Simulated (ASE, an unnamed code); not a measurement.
A thermal frame of Si2Ni, cell Si64Ni32, first heated far above this temperature, then brought to it [in the CHGNet run: it was liquid; mean temperature 1361 K (target 1370 K); density 4.32 g/cm³, volume +11 % from the start crystal's; mean pressure 0.5 GPa against a target of 0], from MD with the machine-learned potential CHGNet 0.3.0 in ASE at 1370 K. DFT level: PBE (plane waves, PAW; the unnamed code).

* **plane-wave cutoff**: 420 eV
* **k-points**: one point, (1/4, 1/4, 1/4)
* **Fermi-Dirac width**: 0.118 eV
* **spin**: not polarised; no spin-orbit coupling

A check of the k-sampling: on the last frame of the same run a denser mesh moved the PBE forces by 0.054 eV/Å rms, the static pressure by 0.00 GPa and the free energy by 1 meV/atom.

```yaml
crystal:
  lattice:
    - [11.21894, 0.00000, 0.00000]
    - [0.00000, 11.21894, 0.00000]
    - [0.00000, 0.00000, 11.21894]
  atoms:
    - { symbol: Si, position: [0.48698, 0.58732, 0.58766] }
    - { symbol: Si, position: [0.01700, 0.92839, 0.34949] }
    - { symbol: Ni, position: [0.91311, 0.97514, 0.03463] }
    - { symbol: Si, position: [0.12304, 0.23062, 0.23076] }
    - { symbol: Si, position: [0.14311, 0.43668, 0.16446] }
    - { symbol: Ni, position: [0.20063, 0.35862, 0.37929] }
    - { symbol: Si, position: [0.49634, 0.50397, 0.24324] }
    - { symbol: Si, position: [0.38077, 0.05806, 0.21006] }
    - { symbol: Ni, position: [0.17445, 0.03542, 0.26799] }
    - { symbol: Si, position: [0.57462, 0.21543, 0.35846] }
    - { symbol: Si, position: [0.31239, 0.39023, 0.60219] }
    - { symbol: Ni, position: [0.41494, 0.35198, 0.36463] }
    - { symbol: Si, position: [0.30517, 0.49741, 0.83203] }
    - { symbol: Si, position: [0.08372, 0.29813, 0.96796] }
    - { symbol: Ni, position: [0.04805, 0.80101, 0.49634] }
    - { symbol: Si, position: [0.24270, 0.93616, 0.60502] }
    - { symbol: Si, position: [0.15413, 0.53175, 0.61442] }
    - { symbol: Ni, position: [0.10292, 0.43136, 0.77864] }
    - { symbol: Si, position: [0.64104, 0.53171, 0.72424] }
    - { symbol: Si, position: [0.45246, 0.02016, 0.67619] }
    - { symbol: Ni, position: [0.19899, 0.71140, 0.63900] }
    - { symbol: Si, position: [0.38617, 0.24384, 0.12309] }
    - { symbol: Si, position: [0.47029, 0.71617, 0.13386] }
    - { symbol: Ni, position: [0.26805, 0.12876, 0.59732] }
    - { symbol: Si, position: [0.30473, 0.16883, 0.39558] }
    - { symbol: Si, position: [0.24199, 0.87309, 0.38385] }
    - { symbol: Ni, position: [0.24773, 0.69361, 0.30158] }
    - { symbol: Si, position: [0.90533, 0.47804, 0.06313] }
    - { symbol: Si, position: [0.97266, 0.72306, 0.29586] }
    - { symbol: Ni, position: [0.93343, 0.44246, 0.25378] }
    - { symbol: Si, position: [0.02418, 0.80238, 0.02258] }
    - { symbol: Si, position: [0.32383, 0.53017, 0.38160] }
    - { symbol: Ni, position: [0.62851, 0.64791, 0.24896] }
    - { symbol: Si, position: [0.23389, 0.86583, 0.13106] }
    - { symbol: Si, position: [0.29757, 0.96548, 0.84312] }
    - { symbol: Ni, position: [0.90094, 0.79509, 0.83348] }
    - { symbol: Si, position: [0.30307, 0.28131, 0.90483] }
    - { symbol: Si, position: [0.91475, 0.44175, 0.86902] }
    - { symbol: Ni, position: [0.98230, 0.66577, 0.63941] }
    - { symbol: Si, position: [0.88836, 0.62020, 0.47234] }
    - { symbol: Si, position: [0.64070, 0.64291, 0.45958] }
    - { symbol: Ni, position: [0.66491, 0.72184, 0.83835] }
    - { symbol: Si, position: [0.51773, 0.78682, 0.67246] }
    - { symbol: Si, position: [0.34161, 0.72734, 0.51046] }
    - { symbol: Ni, position: [0.13638, 0.49966, 0.98420] }
    - { symbol: Si, position: [0.06973, 0.66205, 0.87947] }
    - { symbol: Si, position: [0.47489, 0.98497, 0.02206] }
    - { symbol: Ni, position: [0.39918, 0.91395, 0.50118] }
    - { symbol: Si, position: [0.39950, 0.22505, 0.73039] }
    - { symbol: Si, position: [0.72803, 0.14872, 0.22903] }
    - { symbol: Ni, position: [0.16063, 0.15375, 0.85115] }
    - { symbol: Si, position: [0.84462, 0.88849, 0.50289] }
    - { symbol: Si, position: [0.68466, 0.00091, 0.08779] }
    - { symbol: Ni, position: [0.32652, 0.42524, 0.16260] }
    - { symbol: Si, position: [0.86843, 0.28131, 0.36768] }
    - { symbol: Si, position: [0.46012, 0.47052, 0.01050] }
    - { symbol: Ni, position: [0.29461, 0.08389, 0.00724] }
    - { symbol: Si, position: [0.87942, 0.25378, 0.61603] }
    - { symbol: Si, position: [0.03042, 0.46151, 0.44266] }
    - { symbol: Ni, position: [0.96937, 0.28226, 0.12124] }
    - { symbol: Si, position: [0.60675, 0.35770, 0.89342] }
    - { symbol: Si, position: [0.94711, 0.09380, 0.89049] }
    - { symbol: Ni, position: [0.55934, 0.12626, 0.55248] }
    - { symbol: Si, position: [0.79952, 0.25197, 0.85950] }
    - { symbol: Si, position: [0.52701, 0.32619, 0.54267] }
    - { symbol: Ni, position: [0.47549, 0.42993, 0.75191] }
    - { symbol: Si, position: [0.11657, 0.25063, 0.65751] }
    - { symbol: Si, position: [0.07478, 0.05742, 0.59280] }
    - { symbol: Ni, position: [0.91596, 0.05042, 0.71427] }
    - { symbol: Si, position: [0.12135, 0.98359, 0.96333] }
    - { symbol: Si, position: [0.04655, 0.85596, 0.67412] }
    - { symbol: Ni, position: [0.82979, 0.06036, 0.38509] }
    - { symbol: Si, position: [0.76488, 0.06105, 0.58309] }
    - { symbol: Si, position: [0.50788, 0.02641, 0.37046] }
    - { symbol: Ni, position: [0.60492, 0.16263, 0.95991] }
    - { symbol: Si, position: [0.73947, 0.45070, 0.38520] }
    - { symbol: Si, position: [0.63804, 0.81665, 0.34863] }
    - { symbol: Ni, position: [0.51949, 0.90788, 0.19179] }
    - { symbol: Si, position: [0.66782, 0.99288, 0.84124] }
    - { symbol: Si, position: [0.81897, 0.62876, 0.16035] }
    - { symbol: Ni, position: [0.72318, 0.28905, 0.50247] }
    - { symbol: Si, position: [0.84228, 0.90293, 0.24212] }
    - { symbol: Si, position: [0.99554, 0.08048, 0.17842] }
    - { symbol: Ni, position: [0.71206, 0.47991, 0.15787] }
    - { symbol: Si, position: [0.76645, 0.79518, 0.01548] }
    - { symbol: Si, position: [0.31471, 0.69376, 0.78419] }
    - { symbol: Ni, position: [0.78176, 0.39861, 0.71114] }
    - { symbol: Si, position: [0.16996, 0.66058, 0.12224] }
    - { symbol: Si, position: [0.47621, 0.73268, 0.93121] }
    - { symbol: Ni, position: [0.50572, 0.91022, 0.84813] }
    - { symbol: Si, position: [0.79522, 0.88383, 0.71556] }
    - { symbol: Si, position: [0.63478, 0.60418, 0.99873] }
    - { symbol: Ni, position: [0.97404, 0.41916, 0.62299] }
    - { symbol: Si, position: [0.75109, 0.28273, 0.06968] }
    - { symbol: Si, position: [0.82441, 0.60050, 0.72234] }
    - { symbol: Ni, position: [0.63515, 0.88506, 0.54252] }
```

Forces from the machine-learned potential CHGNet 0.3.0 on some atoms (eV/Å):

| atom | Fx Fy Fz |
|---|---|
| Si2 | 0.538 1.089 0.271 |
| Ni3 | -0.716 -1.744 0.700 |
| Si4 | 1.433 0.579 1.250 |
| Ni6 | -0.253 0.071 -0.294 |
| Ni12 | 0.951 -0.574 0.173 |
| Si20 | -0.182 -0.331 0.264 |
| Ni21 | -1.097 2.435 0.132 |
| Si35 | 0.163 -0.171 -0.596 |
| Si55 | 0.854 -0.797 -0.539 |
| Si76 | -0.074 1.355 -0.900 |

Question: Give the DFT forces on the same atoms (eV/Å), the static pressure (no kinetic part).

Answer: 
```
atom             Fx Fy Fz
----  -------------------
Si2     0.851 1.597 0.553
Ni3   -0.898 -1.644 0.880
Si4     1.345 0.414 1.314
Ni6   -0.387 0.428 -0.399
Ni12   0.749 -0.454 0.294
Si20  -0.011 -0.605 0.751
Ni21  -1.265 2.343 -0.040
Si35  0.286 -0.393 -0.685
Si55  1.310 -0.943 -0.518
Si76  -0.410 1.225 -0.833
```
static pressure (no kinetic part): 2.69 GPa
